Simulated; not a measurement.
Cell and atoms of liquid or glassy (it is in mid-quench) In9Ga9Zn9O36H2: The frame is taken from the quench, at a set temperature of 1667 K (mean kinetic temperature of the ramp that ends there 1913 K), run with the CHGNet potential and a short-range wall. O atoms were pushed apart under 1.9 Å during the dynamics, to hinder bonds among them. The volume is set by the preparation, not predicted. It is a model cell: composition and starting density were chosen by hand, and all elements were melted together. Formal charges leave 2 electrons over. The stretch lasted under a few ps.

```
CELL_PARAMETERS angstrom
      9.40522     0.00000     0.00000
      0.00000     9.40522     0.00000
      0.00000     0.00000     9.40522
ATOMIC_POSITIONS crystal
  In 0.57926 0.66378 0.42299
  In 0.23784 0.11879 0.09058
  In 0.74723 0.02028 0.33106
  In 0.53926 0.00034 0.64910
  In 0.14938 0.91402 0.66381
  In 0.22814 0.50483 0.24757
  In 0.85606 0.18429 0.69053
  In 0.37771 0.46439 0.96557
  In 0.43191 0.26025 0.38246
  Ga 0.85792 0.82215 0.51973
  Ga 0.88728 0.00814 0.01242
  Ga 0.08025 0.16585 0.39817
  Ga 0.55566 0.36572 0.65426
  Ga 0.99576 0.32249 0.02404
  Ga 0.77818 0.37192 0.24211
  Ga 0.20483 0.58950 0.51467
  Ga 0.02257 0.82827 0.26892
  Ga 0.53067 0.84114 0.05275
  Zn 0.15900 0.28019 0.75178
  Zn 0.58509 0.08880 0.96974
  Zn 0.07262 0.57695 0.85721
  Zn 0.36770 0.77127 0.74631
  Zn 0.34137 0.92442 0.38700
  Zn 0.22822 0.79910 0.03056
  Zn 0.74125 0.75227 0.78869
  Zn 0.83701 0.50828 0.64253
  Zn 0.70525 0.54083 0.95693
  O  0.26881 0.25493 0.91595
  O  0.93896 0.01246 0.79740
  O  0.35403 0.87881 0.58041
  O  0.72385 0.05510 0.09805
  O  0.41518 0.22485 0.60567
  O  0.13988 0.45908 0.03469
  O  0.17599 0.39021 0.43105
  O  0.90343 0.23140 0.35827
  O  0.62435 0.17215 0.78100
  O  0.56745 0.48495 0.81083
  O  0.62879 0.22342 0.31161
  O  0.21985 0.86795 0.84382
  O  0.71626 0.98839 0.55927
  O  0.55945 0.84980 0.81895
  O  0.03349 0.61881 0.27684
  O  0.82628 0.81030 0.32114
  O  0.41778 0.41250 0.17548
  O  0.66746 0.52553 0.27669
  O  0.53853 0.85760 0.36052
  O  0.03792 0.73942 0.57457
  O  0.74034 0.34653 0.58024
  O  0.41007 0.54525 0.45755
  O  0.70825 0.71808 0.07119
  O  0.98736 0.98559 0.39149
  O  0.41592 0.69871 0.00941
  O  0.71350 0.66922 0.58335
  O  0.00499 0.14421 0.12512
  O  0.98014 0.31711 0.81560
  O  0.27318 0.10675 0.31594
  O  0.81525 0.38714 0.04512
  O  0.25336 0.58447 0.72006
  O  0.12711 0.13401 0.58820
  O  0.89629 0.60837 0.79699
  O  0.42971 0.00347 0.09459
  O  0.25107 0.78468 0.25137
  O  0.01874 0.85407 0.07328
  H  0.93843 0.62354 0.30783
  H  0.70461 0.63255 0.22609
```

All values below come from PBE, scalar-relativistic without spin-orbit coupling (plane waves to 420 eV, PAW). Sampling: the zone centre alone; Fermi-Dirac width 0.1 eV; no spin polarisation.

Problem. What static pressure (without the ions' kinetic part) does the frame have on this sampling and cutoff?

Solution. 3.74 GPa

Problem. What forces act on the atoms?

Solution. 
```csv
atom,Fx,Fy,Fz
In1,-1.12,0.20,-0.87
In2,0.18,-0.31,-0.56
In3,-1.21,1.99,-0.71
In4,-3.48,1.98,1.64
In5,-4.23,3.30,-2.81
In6,0.51,0.86,-0.63
In7,-1.47,-1.13,-0.55
In8,0.70,-0.03,-1.31
In9,-1.00,1.38,-0.41
Ga10,-0.10,-0.15,0.17
Ga11,3.17,-1.51,-1.44
Ga12,0.68,0.38,0.43
Ga13,-0.31,-1.75,1.50
Ga14,0.12,-0.65,-1.14
Ga15,-0.45,-3.24,1.74
Ga16,0.74,-1.06,2.04
Ga17,1.78,-0.26,-0.92
Ga18,2.37,-2.02,0.64
Zn19,1.95,-1.44,-2.04
Zn20,-1.29,1.89,-1.89
Zn21,2.17,-0.07,0.10
Zn22,1.76,-3.20,2.16
Zn23,0.41,-1.05,-2.18
Zn24,-0.33,0.00,1.35
Zn25,-0.26,0.31,0.53
Zn26,-0.20,-0.65,-0.67
Zn27,0.32,0.39,0.49
O28,1.34,-0.36,0.53
O29,-0.77,-0.98,1.66
O30,0.41,0.78,-0.23
O31,0.94,-0.93,0.84
O32,0.93,0.68,-0.71
O33,-0.29,1.49,-0.01
O34,-0.19,0.35,0.16
O35,-1.69,2.19,-0.64
O36,0.37,-0.47,0.97
O37,-0.97,0.05,0.68
O38,1.09,-0.03,-0.54
O39,0.93,-0.14,3.41
O40,5.30,-0.55,-1.89
O41,0.64,0.27,0.27
O42,0.69,0.64,-0.09
O43,-0.94,-1.90,0.60
O44,-0.84,-0.79,0.41
O45,1.56,2.95,-0.86
O46,0.22,2.30,-1.18
O47,0.10,-0.21,-0.72
O48,0.23,0.40,-0.14
O49,-2.05,-1.01,0.68
O50,-1.10,0.47,-0.75
O51,1.04,-0.67,0.46
O52,-2.47,-2.33,-0.64
O53,2.24,1.17,1.40
O54,1.39,0.97,-1.94
O55,-0.71,1.24,1.02
O56,-1.01,1.09,-0.10
O57,-0.71,0.11,1.36
O58,-0.88,-0.38,0.32
O59,-0.48,0.21,1.53
O60,-2.00,1.24,1.02
O61,0.41,0.49,-1.00
O62,-1.46,-0.11,0.24
O63,-0.47,0.94,-0.49
H64,-1.95,-1.07,0.59
H65,-0.28,-2.29,-0.87
```
(forces in eV/Å)
